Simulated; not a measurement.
End structure of the (10-10) surface of wurtzite GaN in its 1x1 cell (cut with top plane Ga + N, bottom plane Ga + N), outermost plane spacing 0.93 Å in the ideal cut:

```
CELL_PARAMETERS angstrom
      3.21848     0.00000     0.00000
      0.00000     5.24310     0.00000
      0.00000     0.00000    28.50000
ATOMIC_POSITIONS crystal
  Ga 0.50000 0.02890 0.29785
  N  0.50000 0.37410 0.28874
  Ga 0.00000 0.49315 0.31709
  N  0.00000 0.86899 0.31991
  Ga 0.00000 0.00095 0.38752
  N  0.00000 0.37512 0.38582
  Ga 0.50000 0.49477 0.41783
  N  0.50000 0.87286 0.41850
  Ga 0.50000 0.99738 0.48414
  N  0.50000 0.37379 0.48373
  Ga 0.00000 0.49738 0.51586
  N  0.00000 0.87379 0.51627
  Ga 0.00000 0.99477 0.58217
  N  0.00000 0.37286 0.58150
  Ga 0.50000 0.50095 0.61248
  N  0.50000 0.87512 0.61418
  Ga 0.50000 0.99315 0.68291
  N  0.50000 0.36899 0.68009
  Ga 0.00000 0.52890 0.70215
  N  0.00000 0.87410 0.71126
```

Set-up: 20 atoms, Ga10N10, 12.1 Å thick at the start; mesh 8x5x1; 0.025 eV smearing; dipole correction on; all atoms relaxed; symmetry of the start imposed; no spin, no spin-orbit, no U.

Task: Predict the ionisation potential (bulk valence edge below the top vacuum level) from PBE.

Result: 5.79 eV

Task: What is the computed surface energy (mean of both faces) (PBE)?

Result: 1.56 J/m²

Task: Estimate the electron affinity (the ionisation potential less the bulk band gap) that PBE returns for this input.

Result: 4.08 eV
